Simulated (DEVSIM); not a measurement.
Structure: Pd/ZrO2/SiO2/n-Si capacitor, at 300 K.

| layer (left to right) | material | thickness (nm) | Nd (cm⁻³) |
|---|---|---|---|
| 1 | ZrO2 | 25.0 | - |
| 2 | SiO2 | 0.760 | - |
| 3 | Si | 670 | 7.3e17 |

Metal gate on the left, work function 5.2 eV. Fixed charge at the semiconductor interface -4.8e11 cm⁻² (in units of +e); no interface traps.

Constants are typed, rounded textbook-type inputs, not results; the design itself was drawn at random and stands for no fabricated device. Values at 300 K; Nc and Nv go as T^1.5, mobilities as T to minus their exponent, the gap by Varshni's rule with the affinity fixed.

```
parameter         ZrO2  SiO2        Si
----------------  ----  ----  --------
gap (eV)           5.7     9     1.124
affinity (eV)      2.6   0.9      4.05
permittivity        25   3.9      11.7
Nc (cm⁻³)            -     -   2.86e19
Nv (cm⁻³)            -     -    3.1e19
Varshni α (eV/K)     -     -  0.000473
Varshni β (K)        -     -       636
```

DEVSIM, 1D Poisson equation in equilibrium, Boltzmann statistics, complete ionisation; no quantum confinement or tunnelling. Metal contacts follow the ideal Schottky-Mott rule: no Fermi-level pinning, no interface dipoles.

Base results: threshold voltage (band bending 2φF) (V) -0.41; minimum of the low-frequency capacitance (μF/cm²) 0.205; flat-band voltage (V) 1.16; capacitance of the dielectric stack (μF/cm²) 0.741.

Task: What follows from this one change: temperature 300 → 500 K?

Result: threshold voltage (band bending 2φF) -0.41 → -0.16 V; minimum of the low-frequency capacitance 0.205 → 0.245 μF/cm²; flat-band voltage 1.16 → 1.06 V; capacitance of the dielectric stack little changed (0.741 μF/cm²).

Task: What follows from this one change: ZrO2 thickness 0.025 → 0.014 μm?

Result: threshold voltage (band bending 2φF) -0.41 → -0.22 V; minimum of the low-frequency capacitance 0.205 → 0.227 μF/cm²; flat-band voltage 1.16 → 1.12 V; capacitance of the dielectric stack 0.741 → 1.17 μF/cm².

Task: What follows from this one change: fixed charge -4.8e+11 → -3.03e+12 cm^-2?

Result: threshold voltage (band bending 2φF) -0.41 → 0.14 V; minimum of the low-frequency capacitance little changed (0.203 μF/cm²); flat-band voltage 1.16 → 1.71 V; capacitance of the dielectric stack little changed (0.741 μF/cm²).

Task: What follows from this one change: gate work function 5.2 → 5.35 eV?

Result: threshold voltage (band bending 2φF) -0.41 → -0.26 V; minimum of the low-frequency capacitance little changed (0.203 μF/cm²); flat-band voltage 1.16 → 1.31 V; capacitance of the dielectric stack little changed (0.741 μF/cm²).
